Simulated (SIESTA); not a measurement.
A user runs SIESTA on Te4Mo2WSe2 (P3m1, 9 atoms in the cell) and asks whether the run is sound. The aim is a self-consistent single point with DFT, GGA PBEsol, numerical atomic orbitals DZP, PseudoDojo PBEsol standard norm-conserving potentials (rewritten from UPF to PSML).

Cell that was meant: a = 3.4754 Å, b = 3.4753 Å, c = 32.0650 Å, α = 90.00°, β = 90.00°, γ = 120.00°.

Part of the input:

```
PAO.BasisSize                DZP
PAO.EnergyShift              0.005 Ry
MeshCutoff                   300 Ry
OccupationFunction           MP
OccupationMPOrder            0
ElectronicTemperature        0.02 eV
```

Log, with long lists cut:

```
reinit: Reading from file input.fdf

reinit: System Name: Te4Mo2WSe2
reinit: System Label: siesta

   [... lines left out ...]
Gamma-point calculation with interaction between periodic images
Some features might not work optimally:
Some features might not work optimally:
e.g. DM initialization from atomic data
e.g. DM initialization from atomic data
new_DM -- step:     1
Initializing Density Matrix...

Attempting to read DM from file... Failed...
DM filled with atomic data:

InitMesh: MESH = 32 x 32 x 360 = 368640
InitMesh: Mesh cutoff (required, used) =   300.000   312.423 Ry

stepf: Methfessel-Paxton step function
       Using Hermite-Gauss polynomials of order  0
        iscf     Eharris(eV)        E_KS(eV)     FreeEng(eV)     dDmax    Ef(eV) dHmax(eV)
   scf:    1   -23728.925439   -23801.009689   -23801.009689  1.951838 -2.550635 21.940012
   scf:    2   -23665.206349   -23795.157725   -23795.157725  1.701354 -1.450298 35.696912
   scf:    3   -23842.952700   -23832.500779   -23832.500779  0.719113 -2.099890  5.553087
   scf:    4   -23833.727339   -23833.219199   -23833.219199  0.105701 -2.661185  4.413395
   scf:    5   -23833.415124   -23833.538460   -23833.538460  0.266505 -2.716400  3.512897
   [... 17 lines left out ...]
   scf:   23   -23833.859209   -23833.859209   -23833.859209  0.000012 -2.978527  0.000194
   scf:   24   -23833.859209   -23833.859209   -23833.859209  0.000031 -2.978518  0.000157
   scf:   25   -23833.859209   -23833.859209   -23833.859209  0.000012 -2.978530  0.000101
   scf:   26   -23833.859209   -23833.859209   -23833.859209  0.000002 -2.978535  0.000040
SCF Convergence by DM+H criterion
max |DM_out - DM_in|         :     0.0000016582
max |H_out - H_in|      (eV) :     0.0000399823
SCF cycle converged after 26 iterations

Using DM_out to compute the final energy and forces

siesta: E_KS(eV) =           -23833.8592

siesta: E_KS - E_eggbox =    -23833.8592

siesta: Atomic forces (eV/Ang):
     1    0.000001   -0.000001   -2.933495
     2    0.000001    0.000005    2.564132
     3    0.000001    0.000001   -3.493494
     4    0.000000   -0.000001    3.468019
     5    0.000005   -0.000005   -0.103550
     6   -0.000014    0.000009    0.127822
     7    0.000029   -0.000017   -0.007679
     8    0.000027   -0.000015    1.087065
     9    0.000023   -0.000013   -0.698248
   Tot    0.000073   -0.000038    0.010571
   [... lines left out ...]
siesta: FreeEng =    -23833.859209
siesta: Cell volume =        335.397116 Ang**3
siesta:          74.83109618         99.30571043  kBar
   [... lines left out ...]
     3     0.421335   15.578665  Te
     4     0.417729   15.582271  Te
     5    -0.916456   14.916456  Mo
     6    -0.867416   14.867416  Mo
     7    -0.566730   14.566730  W
     8     0.294262   15.705738  Se
     9     0.289697   15.710303  Se
 Total    -0.000000

siesta: Electric dipole (a.u.)  =    0.000000    0.000000    0.038594
siesta: Electric dipole (Debye) =    0.000000    0.000000    0.098096
```

Question: Is anything amiss in this input, and did it matter?

Answer: The run is not sound. The fault is a single k-point for a small cell. The zone centre alone samples the bands of a small cell poorly; it suits large supercells. To fix it, use a k-point mesh or a larger supercell. The run converged in 26 iterations without an error; against the sound input the free energy goes up by 3.07 eV/atom, the pressure goes from -0.45 to 7.48 GPa and the largest force goes from 0.567 to 3.493 eV/Å.

An input that runs soundly differs in these lines (not the only fix; some lines may just follow from the change or write a value another way):
```diff
+%block kgrid.MonkhorstPack
+    5   0   0  0.0
+    0   5   0  0.0
+    0   0   1  0.0
+%endblock kgrid.MonkhorstPack
```

With that input, the run converged in 19 iterations: free energy E − TS -23861.4443 eV; top of the valence band (on the code's own zero) -4.50 eV; gap on the k-point mesh 0.85 eV; pressure -0.45 GPa; largest force (vector length) 0.567 eV/Å (DFT, GGA PBEsol, numerical atomic orbitals DZP, PseudoDojo PBEsol standard norm-conserving potentials (rewritten from UPF to PSML)).

On the sound input: the starting cell comes from a database of computed structures (which also holds hypothetical and non-ambient phases and stackings), without a prior relaxation at this level. The cell holds a slab of three layers (two of MoTe2, one of WSe2) and a wide vacuum, so the pressures are averaged over the vacuum too and aren't those of a bulk crystal. The 5 × 5 mesh misses the K point, where band edges of such layers often lie, so the true gap at this level may be smaller. Spin-orbit coupling is off. Values carry the incompleteness of an atom-centred basis.
